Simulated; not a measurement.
Cell and atoms of amorphous indium oxide (In$_{24}$O$_{35}$): The frame is taken from the quench, at a set temperature of 300 K (mean kinetic temperature of the stretch 340 K), run with the CHGNet potential and a short-range wall. O atoms were pushed apart under 1.9 Å during the dynamics, to hinder bonds among them. The volume is set by the preparation, not predicted. It is a model cell: composition and starting density were chosen by hand, and all elements were melted together. Formal charges leave 2 electrons over. The stretch lasted under a few ps.

```yaml
crystal:
  lattice:
    - [9.50719, 0.00000, 0.00000]
    - [0.00000, 9.50719, 0.00000]
    - [0.00000, 0.00000, 9.50719]
  atoms:
    - { symbol: In, position: [0.56567, 0.62470, 0.56890] }
    - { symbol: In, position: [0.50522, 0.17911, 0.00998] }
    - { symbol: In, position: [0.33094, 0.33677, 0.51497] }
    - { symbol: In, position: [0.62092, 0.39629, 0.31519] }
    - { symbol: In, position: [0.07382, 0.63602, 0.04130] }
    - { symbol: In, position: [0.19081, 0.30895, 0.16402] }
    - { symbol: In, position: [0.48190, 0.49503, 0.95124] }
    - { symbol: In, position: [0.64572, 0.03300, 0.36193] }
    - { symbol: In, position: [0.99591, 0.99606, 0.82980] }
    - { symbol: In, position: [0.11908, 0.35326, 0.80087] }
    - { symbol: In, position: [0.98697, 0.16425, 0.47689] }
    - { symbol: In, position: [0.21710, 0.66255, 0.65739] }
    - { symbol: In, position: [0.83118, 0.27839, 0.09202] }
    - { symbol: In, position: [0.32662, 0.97272, 0.33420] }
    - { symbol: In, position: [0.92995, 0.50738, 0.44910] }
    - { symbol: In, position: [0.62815, 0.87081, 0.79632] }
    - { symbol: In, position: [0.82770, 0.59217, 0.82083] }
    - { symbol: In, position: [0.02800, 0.95785, 0.17285] }
    - { symbol: In, position: [0.31445, 0.02658, 0.70974] }
    - { symbol: In, position: [0.67136, 0.73396, 0.17446] }
    - { symbol: In, position: [0.86777, 0.83959, 0.54107] }
    - { symbol: In, position: [0.33899, 0.85606, 0.00108] }
    - { symbol: In, position: [0.32124, 0.61625, 0.26874] }
    - { symbol: In, position: [0.68230, 0.27719, 0.71066] }
    - { symbol: O, position: [0.36694, 0.65640, 0.48083] }
    - { symbol: O, position: [0.63897, 0.83765, 0.58859] }
    - { symbol: O, position: [0.03374, 0.98961, 0.61270] }
    - { symbol: O, position: [0.55605, 0.37595, 0.53682] }
    - { symbol: O, position: [0.19313, 0.82044, 0.25294] }
    - { symbol: O, position: [0.53274, 0.09693, 0.78507] }
    - { symbol: O, position: [0.84466, 0.83059, 0.77468] }
    - { symbol: O, position: [0.37474, 0.82433, 0.77473] }
    - { symbol: O, position: [0.16358, 0.13640, 0.80283] }
    - { symbol: O, position: [0.83055, 0.44560, 0.65977] }
    - { symbol: O, position: [0.06779, 0.57688, 0.81642] }
    - { symbol: O, position: [0.34889, 0.05392, 0.11940] }
    - { symbol: O, position: [0.89398, 0.07345, 0.01166] }
    - { symbol: O, position: [0.57826, 0.52479, 0.14187] }
    - { symbol: O, position: [0.52380, 0.86399, 0.31960] }
    - { symbol: O, position: [0.84247, 0.64650, 0.04070] }
    - { symbol: O, position: [0.33681, 0.33673, 0.99741] }
    - { symbol: O, position: [0.30119, 0.45004, 0.71319] }
    - { symbol: O, position: [0.76082, 0.11547, 0.52442] }
    - { symbol: O, position: [0.56729, 0.86690, 0.00996] }
    - { symbol: O, position: [0.02993, 0.34203, 0.00481] }
    - { symbol: O, position: [0.37103, 0.35388, 0.29759] }
    - { symbol: O, position: [0.59911, 0.60366, 0.78961] }
    - { symbol: O, position: [0.64325, 0.18655, 0.18702] }
    - { symbol: O, position: [0.10410, 0.85173, 0.99012] }
    - { symbol: O, position: [0.66624, 0.32386, 0.91840] }
    - { symbol: O, position: [0.71740, 0.59478, 0.40066] }
    - { symbol: O, position: [0.85509, 0.32793, 0.31514] }
    - { symbol: O, position: [0.31529, 0.63401, 0.04690] }
    - { symbol: O, position: [0.35223, 0.11249, 0.50729] }
    - { symbol: O, position: [0.82964, 0.89439, 0.29448] }
    - { symbol: O, position: [0.08468, 0.33770, 0.54444] }
    - { symbol: O, position: [0.11809, 0.51977, 0.23434] }
    - { symbol: O, position: [0.03712, 0.68543, 0.52108] }
    - { symbol: O, position: [0.11063, 0.13017, 0.28861] }
```

The numbers are results of PBE, scalar-relativistic without spin-orbit coupling (plane waves to 420 eV, PAW), not measurements. Sampling: the zone centre alone; Fermi-Dirac width 0.02 eV; no spin polarisation.

**Question.** What static pressure (without the ions' kinetic part) does the frame have on this sampling and cutoff?

**Answer.** -2.05 GPa

**Question.** Predict the force on each atom.

**Answer.** 
```csv
atom,Fx,Fy,Fz
In1,0.47,-0.34,-0.48
In2,-0.84,-1.23,-0.08
In3,-0.31,0.18,0.28
In4,0.14,-0.80,0.60
In5,-0.55,-1.10,0.27
In6,0.02,-0.07,0.15
In7,-0.69,0.68,-1.08
In8,1.29,0.01,-0.31
In9,-0.85,-0.74,1.36
In10,0.46,0.39,-0.26
In11,-1.23,-0.65,-0.75
In12,-0.05,-0.49,0.17
In13,0.87,-0.60,-0.65
In14,-0.36,0.62,-0.44
In15,0.24,-1.05,-0.33
In16,-1.10,0.73,1.64
In17,0.52,0.77,0.74
In18,-1.58,0.06,0.07
In19,1.77,0.30,-1.34
In20,0.90,0.44,0.18
In21,0.23,0.39,-0.45
In22,0.14,0.08,0.82
In23,-0.77,-0.38,0.48
In24,-0.39,-0.65,-2.77
O25,-0.50,-0.33,0.22
O26,0.34,-0.43,-1.57
O27,-0.26,-0.49,-1.18
O28,-0.08,0.21,0.18
O29,0.52,0.00,0.39
O30,-0.18,-0.01,0.53
O31,0.71,-0.51,0.19
O32,-1.31,-0.16,-0.48
O33,-0.14,0.80,0.90
O34,0.05,-0.64,0.07
O35,-0.38,0.50,0.53
O36,-0.13,-0.15,-0.47
O37,0.25,-0.24,0.33
O38,0.12,1.05,0.88
O39,-0.57,-0.42,-0.53
O40,0.39,-0.22,-0.18
O41,0.79,-0.64,-0.68
O42,0.49,0.25,-0.60
O43,0.83,0.60,0.95
O44,0.31,-0.49,-0.04
O45,-0.41,0.40,0.30
O46,0.11,1.01,0.59
O47,-0.11,0.31,0.51
O48,-0.39,0.30,0.65
O49,0.16,0.75,-1.11
O50,0.08,0.44,1.27
O51,0.22,0.22,-0.49
O52,-0.06,0.68,0.14
O53,0.36,0.53,-0.55
O54,0.00,-0.87,0.13
O55,0.32,-0.06,0.39
O56,0.94,1.12,0.55
O57,-0.19,-0.07,0.13
O58,-0.58,0.21,0.15
O59,-0.05,-0.17,0.08
```
(forces in eV/Å)
